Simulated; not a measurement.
A structure of TiS2 on TiSe2 (TiSe2 octahedral (1T); TiS2 octahedral (1T); facing S atop Se, which symmetry holds and which is mostly a maximum against sliding; layers strained to one cell) off equilibrium:

```
CELL_PARAMETERS angstrom
      3.48297     0.00000     0.00000
     -1.74149     3.01634     0.00000
      0.00000     0.00000    27.06000
ATOMIC_POSITIONS crystal
  Se 0.66667 0.33333 0.33259
  Ti 0.00000 0.00000 0.38987
  Se 0.33333 0.66667 0.44715
  S  0.33333 0.66667 0.56171
  Ti 0.66667 0.33333 0.61456
  S  0.00000 0.00000 0.66741
```

These are PBE+D3(BJ) (plane waves to 420 eV, PAW) values and carry that method's errors. Spin–orbit coupling is left out; the runs are not spin-polarised. Its k-point mesh 15×15×1, Fermi–Dirac width 0.05 eV. A dipole correction is on.

Q: What forces act on the atoms (eV/Å, in the order given)?

A: 
```tsv
atom	Fx	Fy	Fz
Se1	0.000	0.000	-0.217
Ti2	0.000	0.000	0.208
Se3	0.000	0.000	-0.158
S4	0.000	0.000	0.732
Ti5	0.000	0.000	-0.033
S6	0.000	0.000	-0.531
```
